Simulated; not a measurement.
# Response to strain in YN

Take YN in the rock salt structure (space group Fm-3m, No. 225; a = 4.896 Å) as the base. Axes: x, y, z lie along the cube axes.

Strains are applied to the cell and any free atomic positions relax.

All numbers come from r2SCAN, without spin-orbit coupling.

Candidates:
(a) uniaxial strain ε_zz = +0.50 %
(b) uniaxial strain ε_zz = +1.50 %
(c) uniaxial strain ε_zz = +2.00 %

Notes on the quantities. energy relative to the base: free energy F.

Question: Order them by energy relative to the base, highest first.

Answer: (c) uniaxial strain ε_zz = +2.00 % (+5.7 meV/atom), (b) uniaxial strain ε_zz = +1.50 % (+3.2 meV/atom), (a) uniaxial strain ε_zz = +0.50 % (+0.4 meV/atom)

Whether these cells are dynamically stable was not tested.
